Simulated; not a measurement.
Related cells compared by their work function (top / bottom face where they differ).

Cell A: a slab of Al (fcc, Fm-3m) cut along (111), 40 atoms, hexagonal cell of 8.57 Å (63.6 Å²), symmetry P3 within 0.02 Å, 10.0 Å thick under 16 Å of vacuum, in-plane vectors held at the crystal's; planes from bottom to top: Al9 × 3 | Al8 | Al | CH3; added, foreign or displaced atoms, above the top plane: CH3 bound through C to 1 Al at 2.01 Å; spin state with PBE: run without spin, k-point mesh 5×5×1.
```xyz
40
Lattice="8.5713 0.0000 0.0000 4.2857 7.4230 0.0000 0.0000 0.0000 25.4627" Properties=species:S:1:pos:R:3 pbc="T T T"
Al     0.0000     0.0000     8.0076
Al     2.8634     0.0068     7.9639
Al     5.7079     0.0067     7.9640
Al     1.4375     2.4764     7.9640
Al     4.2857     2.4743     7.9115
Al     7.1337     2.4764     7.9639
Al     2.8599     4.9398     7.9639
Al     5.7116     4.9399     7.9640
Al     8.5713     4.9487     7.9965
Al     1.4427     0.8330    10.3158
Al     4.2856     0.8362    10.2814
Al     7.1286     0.8329    10.3158
Al     2.8670     3.2934    10.2814
Al     5.7044     3.2934    10.2814
Al     8.5713     3.2913    10.3051
Al     4.2857     5.7571    10.3158
Al     7.1360     5.7773    10.3051
Al    10.0066     5.7773    10.3051
Al     8.5715     1.6388    12.5913
Al     2.8882     1.6675    12.6059
Al     5.6832     1.6675    12.6059
Al    10.0060     4.1204    12.5720
Al     4.2856     4.0880    12.6059
Al     7.1368     4.1203    12.5720
Al    11.4377     6.6038    12.5913
Al     5.7048     6.6034    12.5913
Al     8.5713     6.6052    12.5720
Al     0.0000     0.0000    14.9245
Al     2.8620    -0.0013    14.8948
Al     5.7089    -0.0006    14.8952
Al     1.4307     2.4793    14.8952
Al     4.2857     2.4743    15.4670
Al     7.1415     2.4792    14.8948
Al     2.8536     4.9451    14.8948
Al     5.7174     4.9443    14.8952
Al     8.5713     4.9487    14.8955
C      4.2857     2.4743    17.4802
H      5.1881     1.9791    17.8678
H      4.2633     3.5035    17.8678
H      3.4056     1.9404    17.8678
```

Cell B: a slab of Al (fcc, Fm-3m) cut along (111), 40 atoms, hexagonal cell of 8.57 Å (63.6 Å²), symmetry P3m1 within 0.02 Å, 9.3 Å thick under 16 Å of vacuum, in-plane vectors held at the crystal's; planes from bottom to top: Al9 × 4 | CH3; added, foreign or displaced atoms, above the top plane: CH3 bound through C in a threefold hollow, 2.50 Å from each of 3 Al; spin state with PBE: run without spin, k-point mesh 5×5×1.
```
Al36CH3
1.0
    8.57134     0.00000     0.00000
    4.28567     7.42300     0.00000
    0.00000     0.00000    25.01376
Al C H
36 1 3
Direct
  0.99960   0.99960   0.31969
  0.33413   0.99960   0.31969
  0.66608   0.00117   0.31885
  0.99960   0.33413   0.31969
  0.33406   0.33406   0.31803
  0.66521   0.33406   0.31803
  0.00117   0.66608   0.31885
  0.33406   0.66521   0.31803
  0.66608   0.66608   0.31885
  0.11111   0.11111   0.41388
  0.44529   0.11251   0.41247
  0.77555   0.11251   0.41247
  0.11251   0.44528   0.41247
  0.44444   0.44444   0.41261
  0.77554   0.44529   0.41247
  0.11251   0.77554   0.41247
  0.44528   0.77555   0.41247
  0.77778   0.77778   0.41357
  0.88796   0.22269   0.50411
  0.22269   0.22269   0.50411
  0.55407   0.22520   0.50498
  0.88933   0.55467   0.50486
  0.22520   0.55406   0.50498
  0.55406   0.55407   0.50498
  0.88934   0.88933   0.50486
  0.22269   0.88796   0.50411
  0.55467   0.88934   0.50486
  0.00067   0.00066   0.59866
  0.33201   0.00067   0.59866
  0.66643   0.00047   0.59718
  0.00066   0.33201   0.59866
  0.33318   0.33319   0.59858
  0.66696   0.33318   0.59858
  0.00047   0.66643   0.59718
  0.33319   0.66696   0.59858
  0.66643   0.66643   0.59718
  0.44444   0.44444   0.67346
  0.58148   0.37587   0.69083
  0.37598   0.58148   0.69083
  0.37587   0.37598   0.69083
```

Plane-wave PAW calculations with the program, its PAW set soft_1, cutoff 420 eV, 500 eV for r2SCAN. The structures are at rest with PBE, within the held lattices; other levels are single points on them. Neutral cells; Fermi-Dirac smearing of at most 0.10 eV in the solids, energies taken to zero width. The lattices are those relaxed with PBE, so at other levels the solids can be strained, which adds to the spread. Larger cells are relaxed from a start prepared with the learned potential CHGNet, on a coarser mesh till forces fall under 0.03 eV/Å, which some starts already meet. The structures are the rest points that the relaxations reached, not proven lowest. No correction for cell size. A dispersion term ran beside these levels; it doesn't touch the electrons. Vacuum level less Fermi level; the slabs are metallic.

Task: Give the work function (top / bottom face where they differ) (eV) at the level r2SCAN, cell by cell.

Result: 
```json
[
 {"cell": "A", "r2SCAN": "4.20 / 4.02"},
 {"cell": "B", "r2SCAN": "3.64 / 4.07"}
]
```

With r2SCAN the top face's value of A exceeds that of B by 0.56 eV.

Task: How do the other levels compare?

Result: 
```
cell          PBE
----  -----------
A     4.14 / 3.99
B     3.64 / 4.03
```

With PBE the top face's value of A exceeds that of B by 0.5 eV.
